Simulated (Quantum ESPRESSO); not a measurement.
**σxx against uniaxial strain in cubic perovskite SrTiO3 (space group 221): C11 (Quantum ESPRESSO, PBE)**

```yaml
crystal:
  lattice:
    - [3.88230, 0.00000, 0.00000]
    - [0.00000, 3.94142, 0.00000]
    - [0.00000, 0.00000, 3.94142]
  atoms:
    - { symbol: Sr, position: [0.00000, 0.00000, 0.00000] }
    - { symbol: Ti, position: [0.50000, 0.50000, 0.50000] }
    - { symbol: O, position: [0.50000, 0.00000, 0.50000] }
    - { symbol: O, position: [0.00000, 0.50000, 0.50000] }
    - { symbol: O, position: [0.50000, 0.50000, 0.00000] }
```

Computed with PBE, PSlibrary PAW (PBE) pseudopotentials (plane waves; Quantum ESPRESSO 7.5). Settings: ecutwfc = 78 Ry; ecutrho = 858 Ry; occupations = smearing; smearing = fermi-dirac; degauss = 0.000734986 Ry; K_POINTS = automatic 10 10 10 0 0 0; conv_thr = 1e-10 Ry; mixing_beta = 0.5. The cell above is the first row's. The rows stretch one cube axis (x) by the strain ε and hold the other two. Stress is positive in tension. In all rows fractional positions and the k mesh are held.

```
ε (%)  σxx (GPa)
-----  ---------
-1.5       -4.94
-1.0       -3.15
-0.5       -1.46
0.0         0.15
0.5         1.67
1.0         3.11
1.5         4.48
2.0            ?
```

Fit σxx against ε with a parabola, and predict the withheld value at ε = 2.0.

Least squares gives σxx = 0.148 + 3.1364·ε - 0.1681·ε². Residuals (row less fit): -0.005, 0.006, 0.002, 0.002, -0.004, -0.006, 0.006; standard error 0.006 (degrees of freedom: 4). The slope at ε = 0, 3.1364 GPa per cent, gives C11 ≈ 100 × 3.1364 = 314 GPa, for the static lattice. At the withheld row, σxx = 0.148 + 3.1364 × 2.0 - 0.1681 × 2.0² = 5.748 GPa. The calculation gives 5.77 GPa, 0.022 GPa above the prediction (0.2 % of the range of σxx in the table). The row lies outside the fitted rows, so this is an extrapolation. From the scatter of the fitted rows alone, a prediction at this place has a standard error of 0.012 GPa, so the miss is 1.8 times that.

Carrying the step between the two nearest rows on in a straight line would have given 5.85, off by 0.08; series whose last step already gives the withheld value aren't shown. The reference cell has the volume at which an earlier scan in this program and functional put its minimum by a fit. This is the room-temperature phase, which distorts on cooling and is held here by symmetry. The runs keep the symmetry of the cell, so they don't test it for distortions. The unstrained cell stands at a pressure of -0.15 GPa, and the constants belong to that pressure. By symmetry this strain leaves no force on the atoms; the largest in the rows is 0.000 eV/Å. Cutoffs and mesh are single choices, not tested for convergence of this quantity. Series with a scatter that would blur these digits, or in which a gap closes, are not shown. Strain series were run only where this level's volume lies within 10 % of a first guess from the measured size.
